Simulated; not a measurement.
Output of an unnamed-code run (abridged):

```
WARN basis.ecutwfc = 420 eV, the default
WARN dft: RAYON_NUM_THREADS=1 ignored (pool sized by the plan → 1); use --threads N
Pseudopotentials: kind: paw
Pseudopotential: Ge, paw, valence charge 14
Pseudopotential: Te, paw, valence charge 16
Crystal: 2 atoms, lattice volume = 55.909 Å³
Basis set: ecut = 420 eV, 1087 PW (Γ), exchange–correlation on 60×60×60 points (8 copies of the dense FFT grid, shifted against one another)
Bands: 19, of which v1, the nominal top of the filled ones, is band 15 counted from 1 (14 counted from 0)
Symmetry: 1 space group operations
Space group: P1 (ITA 1), of the structure as read, at distance tolerance 3.8e-5 Å
k-points: 172 of 343 (time reversal used)
Initial density: superposition of atomic densities (chi_scale 0.1, normalization cell, long waves kept (reshape's long-wave potential 0.00 eV rms))
Initial wavefunctions: pseudopotential atomic-orbital guess
Eigensolver: davidson
Functional: x = pbe(κ = 0.804, μ = 0.2195149727645171), c = pbe(β = 0.06672455060314922)
SCF iter   1: F=—  HF=-11275.205553 eV  |F-HF|=—  |Δ(HF+E_count)|=         —  Δρ=1.34e-2  dr2=7.06e-2  ethr=3.10e-3  ⟨swp⟩=5.0  Hψ=14015  notcnv=0  defer=309
all-band conjugate gradients solve this SCF's bands
preconditioner: auto → none
SCF iter   2: F=—  HF=-11275.210841 eV  |F-HF|=—  |Δ(HF+E_count)|=   5.29e-3  Δρ=6.67e-3  dr2=1.67e-2  ethr=2.35e-4  ⟨swp⟩=2.0  Hψ=4988  notcnv=0  defer=344
SCF iter   3: F=—  HF=-11275.215139 eV  |F-HF|=—  |Δ(HF+E_count)|=   4.30e-3  Δρ=1.18e-3  dr2=1.41e-3  ethr=5.55e-5  ⟨swp⟩=2.8  Hψ=4641  notcnv=0  defer=344
SCF iter   4: F=—  HF=-11275.214713 eV  |F-HF|=—  |Δ(HF+E_count)|=   4.26e-4  Δρ=3.85e-4  dr2=1.17e-4  ethr=4.71e-6  ⟨swp⟩=3.8  Hψ=6360  notcnv=0  defer=344
SCF iter   5: F=—  HF=-11275.214686 eV  |F-HF|=—  |Δ(HF+E_count)|=   2.68e-5  Δρ=1.06e-4  dr2=3.30e-6  ethr=3.91e-7  ⟨swp⟩=2.1  Hψ=5056  notcnv=0  defer=344
SCF iter   6: F=—  HF=-11275.214688 eV  |F-HF|=—  |Δ(HF+E_count)|=   2.14e-6  Δρ=2.35e-5  dr2=2.16e-7  ethr=1.10e-8  ⟨swp⟩=2.5  Hψ=5678  notcnv=0  defer=266
SCF iter   7: F=-11275.214688 eV  HF=-11275.214688 eV  |F-HF|=1.64e-9  |Δ(HF+E_count)|=   6.25e-8  Δρ=5.72e-6  dr2=1.57e-8  ethr=3.33e-10  ⟨swp⟩=9.4  Hψ=20292  notcnv=0
SCF 1 converged in 7 iterations: F = -11275.214688 eV  dr2 = 1.57e-8
SCF converged after 7 iterations
Free energy (F): -11275.214688 eV
Harris-Foulkes:  -11275.214688 eV  (|F-HF|=1.64e-9)
Internal energy: -11275.214688 eV  (E = F + TS)
E sigma→0 (E₀):  -11275.214688 eV
Fermi energy:    8.722635 eV
--- Per-component energies (eV) ---
  E_band       = -406.639965
  E_kinetic    = 262.322687
  E_local      = -3729.028604  (includes V_loc(G=0)·N_el)
  E_nonlocal   = 277.844544
  E_hartree    = 1812.029739
  E_xc         = -194.039030
  E_vxc        = -166.553506  (∫ρ·V_xc dr)
  E_paw        = -6677.733780  (= ΣΔE_a)
  E_vpaw       = -675.280437  (= ΣTr[D̂ρ^β])
  E_aug_tail   = 0.000104  (compensation charges beyond the density's cutoff)
  E_ewald      = -3026.610348
  E_smearing   = -0.000000  (= −TS)
  E_closure    = -0.000000  (closes the sum)
  Σ components = -11275.214688   (vs F -11275.214688, Δ=0.00e0)
--- Forces (eV/Å), atoms counted from 1 ---
  atom   1  Ge     0.09051053    -0.01330151    -0.17525966
  atom   2  Te    -0.09051089     0.01330185     0.17525943
  max |Σ_I F_I| component: 3.61e-7 eV/Å
--- Stress (GPa, compression-positive) ---
        0.712289      -0.091398       0.894593
       -0.091398       0.398665       0.048344
        0.894593       0.048344      -1.439821
  P = ⅓ Tr σ = -0.1096 GPa (-1.096 kbar)
  The stress holds the Pulay correction. Without it, at fixed plane waves, as pw.x and ABINIT print it: P = -0.1327 GPa
--- Band table (eV; the first three rows and the last of 172) ---
  k-point 0: bands = ["-28.0713", "-28.0685", "-28.0626", "-28.0567", "-28.0557", "-16.0375", "-16.0337", "-16.0274", "-16.0262", "-16.0217", "-4.1274", "3.7694", "6.7639", "7.1931", "7.4304", "11.7216", "11.8846", "12.2891", "14.4554"]
  k-point 1: bands = ["-28.0713", "-28.0682", "-28.0625", "-28.0568", "-28.0554", "-16.0377", "-16.0334", "-16.0276", "-16.0262", "-16.0215", "-3.9223", "3.0153", "6.8178", "7.2344", "7.6030", "11.2033", "11.3917", "11.6924", "14.2499"]
  k-point 2: bands = ["-28.0713", "-28.0675", "-28.0624", "-28.0569", "-28.0547", "-16.0381", "-16.0328", "-16.0285", "-16.0259", "-16.0209", "-3.3412", "1.5209", "6.8742", "7.1965", "8.0362", "10.1210", "10.3210", "10.6344", "14.8317"]
  k-point 171: bands = ["-28.0713", "-28.0684", "-28.0608", "-28.0567", "-28.0542", "-16.0399", "-16.0316", "-16.0279", "-16.0258", "-16.0207", "-2.4615", "0.2729", "5.6132", "6.8254", "7.7180", "10.0983", "10.2420", "11.2828", "15.9220"]
```

The structure:

```xyz
2
Lattice="2.0945 1.2093 3.6790 -2.0945 1.2093 3.6790 0.0000 -2.4185 3.6790" Properties=species:S:1:pos:R:3 pbc="T T T"
Ge    -0.0602    -0.0077    11.0197
Te     0.0602     0.0077     5.7678
```

**Question.** Write an input that gives this output.

**Answer.** Other spellings and defaults could give the same log, and not every line can be read from it. The input that was run (DFT, PBE, plane waves, PAW files):

Unnamed-code input:
```yaml
# GeTe
crystal:
  lattice:
    - [2.094495, 1.209257, 3.679027]
    - [-2.094495, 1.209257, 3.679027]
    - [0.000000, -2.418515, 3.679027]
  atoms:
    - { symbol: Ge, position: [0.983001, 1.011730, 1.000536] }
    - { symbol: Te, position: [0.538006, 0.509277, 0.520471] }
kpoints:
  mp_grid: { grid: [7, 7, 7] }
hamiltonian:
  xc: pbe
  pseudopotentials: { paw: { folder: ./paw }, kind: paw }
scf:
  occupations: { method: fixed }
output:
  forces: true
  eigenvalues: true
  stress: true
```

The starting cell comes from a database of computed structures (which also holds hypothetical and non-ambient phases and stackings), without a prior relaxation at this level. Its atoms were displaced at random from the sites of space group no. 160. Spin-orbit coupling is off. The unnamed code's pressure includes its estimate of the finite-basis (Pulay) stress.

The unnamed code is an electronic-structure program.
